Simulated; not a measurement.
Subject: the strain energy of Si, cell A over cell B. The value is E(A) − E(B), in meV per atom.

A: Si (distorted diamond, Imma), 2 atoms in the cell, strained: lattice held at the given values, k-point mesh 9×9×9 on the run's own vectors.
```yaml
crystal:
  lattice:
    - [3.87847, 0.00000, 0.00000]
    - [1.96832, 3.34189, 0.00000]
    - [2.02648, 1.15829, 3.20484]
  atoms:
    - { symbol: Si, position: [0.24814, 0.24814, 0.25186] }
    - { symbol: Si, position: [0.00186, 0.00186, 0.99814] }
```

B: Si (diamond, Fd-3m), 2 atoms in the cell, k-point mesh 10×10×10 on the run's own vectors.
```
Si
1.0
    0.00000     2.73485     2.73485
    2.73485     0.00000     2.73485
    2.73485     2.73485     0.00000
Si
2
Direct
  0.75000   0.75000   0.75000
  0.50000   0.50000   0.50000
```

Computed with an electronic-structure code (plane waves, PAW), its PAW set soft_1, cutoff 420 eV, 500 eV for r2SCAN. The structures are at rest with PBE, within the held lattices; other levels are single points on them. HSE06 runs on coarser k-point meshes (5×5×5 for A, 7×7×7 for B), mended by the PBE difference between the coarse and the fine mesh. This leaves the mesh error of the exact exchange, which need not cancel between A and B and may be as large as the differences between the levels. Neutral cells; Fermi-Dirac smearing of at most 0.05 eV in the solids, energies taken to zero width. The lattices are those relaxed with PBE or held as stated, so at other levels the solids can be strained, which adds to the spread. A dispersion term (D3(BJ), or D4 for r2SCAN) was computed beside these levels and is taken off wherever the name lacks it. Space groups of crystals are read within 0.01 Å. Static lattices, no vibrational contributions.

### Question
Estimate the value that PBE returns for this input.

### Answer
7 meV/atom for A less B, so Si (diamond, Fd-3m) (B) lies lower.

### Question
What do the other levels give, and how wide is the spread?

### Answer
```json
[
 {"Method": "r2SCAN", "value (meV/atom)": "10", "less PBE": "3"},
 {"Method": "HSE06", "value (meV/atom)": "7", "less PBE": "0"}
]
```

The levels shown span only 3 meV/atom, too little to tell them apart.

The program is an electronic-structure code.
